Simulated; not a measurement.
For SiGe (model structure, started from the CsCl type, Pm-3m, No. 221, 2 atoms in the cell), PBEsol (PAW) gives:

- lattice parameter a = 3.205 Å
- formation enthalpy = 0.412 eV/atom

Problem. What does r²SCAN (PAW) give for the same quantities?

Solution. 
- lattice constant a: 3.225 Å (increases by 0.6 %)
- formation enthalpy: 0.747 eV/atom (increases by 0.335 eV/atom)

Changes are worked out from the printed values.

Unless a cell is named, each level is at its own relaxed cell (PBEsol 16.47, r²SCAN 16.77 Å³/atom).

The program's density-functional and Hartree–Fock values are scalar-relativistic unless marked +SOC, with PAW data made under PBE.

A model structure was made by putting elements into a prototype or built by hand; it is no filed structure, need not be a known phase, and can be a saddle point held by its symmetry.

The program is a quantum-chemistry and plane-wave code.
